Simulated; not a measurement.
The parent structure is WS$_{2}$ in the 2H-MoS2 type structure (space group P6_3/mmc, No. 194; a = 3.154 Å, c = 12.141 Å; layered, stacked along the Cartesian z axis). Axes: x lies along a and z along c of the hexagonal cell.

(Cell as relaxed with PBE-D3(BJ).)

Levels (PAW, earlier PAW set): PBE-D3(BJ) (420 eV, scalar-relativistic without spin-orbit coupling); PBEsol-D3(BJ) (420 eV, no spin-orbit coupling).

Each level relaxes its own structure.

```csv
base,PBE-D3(BJ),PBEsol-D3(BJ)
volume per atom,17.44 Å³,16.49 Å³
lattice parameter a,3.154 Å,3.115 Å
band gap,0.88 eV,0.66 eV
```

Modification: uniaxial stress, 2 GPa compression along x; all other stress components relax to zero.

```csv
quantity,PBE-D3(BJ),PBEsol-D3(BJ)
band gap,0.89 eV,___
secant Young's modulus along x,250 GPa,___
shortest interatomic distance,2.403 Å,___
```

Problem. Predict the PBEsol-D3(BJ) column.

Solution. 
- band gap, PBEsol-D3(BJ): 0.65 eV
- secant Young's modulus along x, PBEsol-D3(BJ): 270 GPa
- shortest interatomic distance, PBEsol-D3(BJ): 2.385 Å

PBE-D3(BJ)'s band gap lies 0.24 eV above PBEsol-D3(BJ)'s; PBE-D3(BJ)'s secant Young's modulus along x lies 24.0 GPa below PBEsol-D3(BJ)'s; PBE-D3(BJ)'s shortest interatomic distance lies 0.018 Å above PBEsol-D3(BJ)'s (0.8 %). Neither level is exact; PBEsol-D3(BJ) is the comparison here, not a measurement.

With W present, leaving out spin-orbit coupling can change the band edges. Load acts through the strain it causes; cell and atoms are relaxed under it. Stability under load was not tested beyond the relaxation.
